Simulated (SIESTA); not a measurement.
A user runs SIESTA on Mo2C (Pbcn, 12 atoms in the cell) and asks whether the run is sound. The aim is a self-consistent single point with DFT, LDA PW92, numerical atomic orbitals DZP, PseudoDojo LDA standard norm-conserving potentials (rewritten from UPF to PSML).

Cell that was meant: a = 4.7350 Å, b = 6.0250 Å, c = 5.2100 Å, α = 90.00°, β = 90.00°, γ = 90.00°.

Part of the input:

```

XC.functional                LDA
XC.authors                   PW92
PAO.BasisSize                SZ
PAO.EnergyShift              0.01 Ry
MeshCutoff                   300 Ry
%block kgrid.MonkhorstPack
```

Output, abridged:

```
reinit: Reading from file input.fdf

reinit: System Name: Mo2C
reinit: System Label: siesta

   [... lines left out ...]

outcell: Cell vector modules (Ang)   :    4.735000    6.025000    5.210000
outcell: Cell angles (23,13,12) (deg):     90.0000     90.0000     90.0000
outcell: Cell volume (Ang**3)        :    148.6328
new_DM -- step:     1
Initializing Density Matrix...

Attempting to read DM from file... Failed...
DM filled with atomic data:

InitMesh: MESH = 50 x 64 x 60 = 192000
InitMesh: Mesh cutoff (required, used) =   300.000   308.178 Ry

stepf: Methfessel-Paxton step function
       Using Hermite-Gauss polynomials of order  1
        iscf     Eharris(eV)        E_KS(eV)     FreeEng(eV)     dDmax    Ef(eV) dHmax(eV)
   scf:    1   -15812.709031   -15929.166824   -15929.164147  0.700499 -1.657003  8.467550
   scf:    2   -15955.983984   -15943.384446   -15943.378883  0.162796 -1.886133  5.801157
   scf:    3   -15958.487127   -15957.932701   -15957.935610  0.421330 -2.675506  1.588297
   scf:    4   -15924.612870   -15947.016417   -15947.010287  0.373515 -2.529048  5.623056
   scf:    5   -15963.795638   -15958.186301   -15958.187994  0.271060 -3.004132  0.951501
   scf:    6   -15958.407478   -15958.301222   -15958.302971  0.009185 -3.043488  0.777725
   scf:    7   -15958.597979   -15958.519507   -15958.523037  0.038887 -3.115405  0.043543
   scf:    8   -15958.519522   -15958.519893   -15958.523583  0.002835 -3.120304  0.011432
   scf:    9   -15958.520348   -15958.520157   -15958.523681  0.000901 -3.118216  0.002725
   scf:   10   -15958.520176   -15958.520167   -15958.523680  0.000069 -3.117987  0.003238
   scf:   11   -15958.520121   -15958.520146   -15958.523683  0.000233 -3.118852  0.001123
   scf:   12   -15958.520155   -15958.520151   -15958.523684  0.000058 -3.118654  0.000055
SCF Convergence by DM+H criterion
max |DM_out - DM_in|         :     0.0000577429
max |H_out - H_in|      (eV) :     0.0000545537
SCF cycle converged after 12 iterations

Using DM_out to compute the final energy and forces

siesta: E_KS(eV) =           -15958.5202

siesta: E_KS - E_eggbox =    -15958.5202

siesta: Atomic forces (eV/Ang):
     1    0.000000    0.409225    0.000000
     2    0.000000   -0.409225   -0.000000
     3   -0.000000   -0.409225    0.000000
     4   -0.000000    0.409225    0.000000
     5    0.129879   -0.297099   -0.148654
     6   -0.129879    0.297099   -0.148654
     7    0.129879    0.297099    0.148654
     8   -0.129879   -0.297099    0.148654
     9   -0.129879    0.297099    0.148654
    10    0.129879   -0.297099    0.148654
   [... lines left out ...]
siesta: FreeEng =    -15958.523684
siesta: Cell volume =        148.632834 Ang**3
siesta:        -108.74033557       -123.23119404  kBar
   [... lines left out ...]
     2    -0.672905    4.672905  C
     3    -0.672905    4.672905  C
     4    -0.672905    4.672905  C
     5     0.336453   13.663547  Mo
     6     0.336453   13.663547  Mo
     7     0.336453   13.663547  Mo
     8     0.336453   13.663547  Mo
     9     0.336453   13.663547  Mo
    10     0.336453   13.663547  Mo
    11     0.336453   13.663547  Mo
    12     0.336453   13.663547  Mo
 Total     0.000000
```

Problem. Is this run sound? If not, what is wrong?

Solution. The run is not sound. The fault is a minimal basis. One orbital a valence shell has little freedom to describe bonding. To fix it, use a double-zeta basis with polarisation or better. The run converged in 12 iterations without an error; against the sound input the pressure goes from -8.30 to -10.87 GPa and the largest force goes from 0.618 to 0.409 eV/Å.

The sound input it was made from differs as follows (other fixes are possible):
```diff
-PAO.BasisSize                SZ
+PAO.BasisSize                DZP
```

With that input, the run converged in 11 iterations: free energy E − TS -15970.3469 eV; Fermi level (on the code's own zero) -3.74 eV; pressure -8.30 GPa; largest force (vector length) 0.618 eV/Å (DFT, LDA PW92, numerical atomic orbitals DZP, PseudoDojo LDA standard norm-conserving potentials (rewritten from UPF to PSML)).

On the sound input: the starting cell comes from a database of published, mostly measured structures (it also holds non-ambient and calculated ones), without a prior relaxation at this level. Spin polarisation is off. Values carry the incompleteness of an atom-centred basis. With a pressure of about -8 GPa the cell is away from its equilibrium volume at this level. Without a gap this mesh is coarse (it stands for a supercell whose shortest vector is 16 Å).
